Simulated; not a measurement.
Take BeS in the zinc blende structure (space group F-43m, No. 216; a = 4.7964 Å) as the base.

Structures relaxed with LDA, PAW, 420 eV (no spin-orbit coupling).

Base:

Simulated powder pattern, Co Kα, λ = 1.79026 Å (kinematic, ideal powder, no thermal factors, no anomalous dispersion; the 10 strongest lines at most, above 2 %, up to 2θ = 90°):

| 2θ (°) | I/Imax (%) | hkl |
|---|---|---|
| 37.72 | 100 | (111) |
| 43.83 | 30 | (200) |
| 63.72 | 38 | (220) |
| 76.48 | 33 | (311) |
| 80.56 | 6.2 | (222) |

After one change:

Simulated powder pattern, Co Kα, λ = 1.79026 Å (kinematic, ideal powder, no thermal factors, no anomalous dispersion; the 10 strongest lines at most, above 2 %, up to 2θ = 90°):

```json
[
 {"2θ (°)": "37.59", "I/Imax (%)": "100"},
 {"2θ (°)": "43.68", "I/Imax (%)": "30"},
 {"2θ (°)": "63.49", "I/Imax (%)": "38"},
 {"2θ (°)": "76.19", "I/Imax (%)": "33"},
 {"2θ (°)": "80.24", "I/Imax (%)": "6.2"}
]
```

**Question.** What was done to the base?
A) pressure −1 GPa
B) pressure −2 GPa
C) pressure 22.5 GPa
D) pressure 9 GPa

**Answer.** A, pressure −1 GPa. Its volume per atom is 13.93 Å³ against 13.79 Å³, and its space group is F-43m (No. 216).

Load acts through the strain it causes; cell and atoms are relaxed under it. Stability against distortions was not tested. No other phases were tried under pressure.
